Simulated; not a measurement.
Given:

Host crystal: wurtzite GaN, with a band gap (PBE, scalar-relativistic without spin-orbit coupling).

End structure of a N vacancy (middle of the slab) in a 2x2 cell of the 1x1 (10-10) surface of wurtzite GaN (cut with top plane Ga + N):

```yaml
crystal:
  lattice:
    - [6.43695, 0.00000, 0.00000]
    - [0.00000, 10.48619, 0.00000]
    - [0.00000, 0.00000, 28.50000]
  atoms:
    - { symbol: Ga, position: [0.25000, 0.51406, 0.34683] }
    - { symbol: Ga, position: [0.25000, 0.01406, 0.34683] }
    - { symbol: Ga, position: [0.75000, 0.51406, 0.34683] }
    - { symbol: Ga, position: [0.75000, 0.01406, 0.34683] }
    - { symbol: N, position: [0.25000, 0.18665, 0.33765] }
    - { symbol: N, position: [0.25000, 0.68665, 0.33765] }
    - { symbol: N, position: [0.75000, 0.18665, 0.33765] }
    - { symbol: N, position: [0.75000, 0.68665, 0.33765] }
    - { symbol: Ga, position: [0.00000, 0.24634, 0.36591] }
    - { symbol: Ga, position: [0.00000, 0.74634, 0.36591] }
    - { symbol: Ga, position: [0.50000, 0.24634, 0.36591] }
    - { symbol: Ga, position: [0.50000, 0.74634, 0.36591] }
    - { symbol: N, position: [0.00000, 0.43417, 0.36879] }
    - { symbol: N, position: [0.00000, 0.93417, 0.36879] }
    - { symbol: N, position: [0.50000, 0.43417, 0.36879] }
    - { symbol: N, position: [0.50000, 0.93417, 0.36879] }
    - { symbol: Ga, position: [0.00571, 0.49738, 0.43671] }
    - { symbol: Ga, position: [0.00005, 0.99916, 0.43634] }
    - { symbol: Ga, position: [0.49429, 0.49738, 0.43671] }
    - { symbol: Ga, position: [0.49995, 0.99916, 0.43634] }
    - { symbol: N, position: [0.00005, 0.18873, 0.43506] }
    - { symbol: N, position: [0.00109, 0.68527, 0.43529] }
    - { symbol: N, position: [0.49995, 0.18873, 0.43506] }
    - { symbol: N, position: [0.49891, 0.68527, 0.43529] }
    - { symbol: Ga, position: [0.25000, 0.24599, 0.46667] }
    - { symbol: Ga, position: [0.25000, 0.74761, 0.46663] }
    - { symbol: Ga, position: [0.75000, 0.24798, 0.46708] }
    - { symbol: Ga, position: [0.75000, 0.74599, 0.46681] }
    - { symbol: N, position: [0.25000, 0.93647, 0.46759] }
    - { symbol: N, position: [0.75000, 0.43618, 0.46776] }
    - { symbol: N, position: [0.75000, 0.93599, 0.46745] }
    - { symbol: Ga, position: [0.25000, 0.49849, 0.53497] }
    - { symbol: Ga, position: [0.25000, 0.99740, 0.53365] }
    - { symbol: Ga, position: [0.75000, 0.49856, 0.53357] }
    - { symbol: Ga, position: [0.75000, 0.99716, 0.53374] }
    - { symbol: N, position: [0.25000, 0.18819, 0.53265] }
    - { symbol: N, position: [0.25000, 0.68581, 0.53283] }
    - { symbol: N, position: [0.75000, 0.18609, 0.53287] }
    - { symbol: N, position: [0.75000, 0.68672, 0.53306] }
    - { symbol: Ga, position: [0.99911, 0.24979, 0.56402] }
    - { symbol: Ga, position: [0.99953, 0.75036, 0.56411] }
    - { symbol: Ga, position: [0.50089, 0.24979, 0.56402] }
    - { symbol: Ga, position: [0.50047, 0.75036, 0.56411] }
    - { symbol: N, position: [0.99969, 0.43717, 0.56522] }
    - { symbol: N, position: [0.00052, 0.93764, 0.56550] }
    - { symbol: N, position: [0.50031, 0.43717, 0.56522] }
    - { symbol: N, position: [0.49949, 0.93764, 0.56550] }
    - { symbol: Ga, position: [0.00045, 0.49762, 0.63505] }
    - { symbol: Ga, position: [0.00018, 0.99683, 0.63458] }
    - { symbol: Ga, position: [0.49955, 0.49762, 0.63505] }
    - { symbol: Ga, position: [0.49982, 0.99683, 0.63458] }
    - { symbol: N, position: [0.00027, 0.18463, 0.63137] }
    - { symbol: N, position: [0.00018, 0.68490, 0.63163] }
    - { symbol: N, position: [0.49973, 0.18463, 0.63137] }
    - { symbol: N, position: [0.49982, 0.68490, 0.63163] }
    - { symbol: Ga, position: [0.25000, 0.26377, 0.65412] }
    - { symbol: Ga, position: [0.25000, 0.76461, 0.65431] }
    - { symbol: Ga, position: [0.75000, 0.26328, 0.65411] }
    - { symbol: Ga, position: [0.75000, 0.76439, 0.65428] }
    - { symbol: N, position: [0.25000, 0.43693, 0.66278] }
    - { symbol: N, position: [0.25000, 0.93756, 0.66287] }
    - { symbol: N, position: [0.75000, 0.43665, 0.66223] }
    - { symbol: N, position: [0.75000, 0.93742, 0.66267] }
```

Slab: 63 atoms, 9.3 Å thick at the start (thin: gaps and levels are the slab's own); k 3x2x1, smearing 0.01 eV, dipole-corrected; single point; on the structure that PBE left under its start's symmetry, with the bottom 16 atoms held; spin-polarised from one start with parallel moments (other orders not tried), ending with about 0.7 μB a cell, a value that depends on the mesh; orders that need a larger cell were not tried, no spin-orbit, no U. The slab is metallic on its mesh: the number of filled bands differs between k-points. The program's check for a lower electronic state was not made.

**Question.** Predict the formation energy against ½ N2(g) at the same level from HSE06, at the PBE geometry and the start's symmetry.

**Answer.** 3.99 eV

**Question.** Predict the change of the step from the bottom to the top vacuum level, against the clean slab from HSE06, at the PBE geometry and the start's symmetry.

**Answer.** -0.029 eV
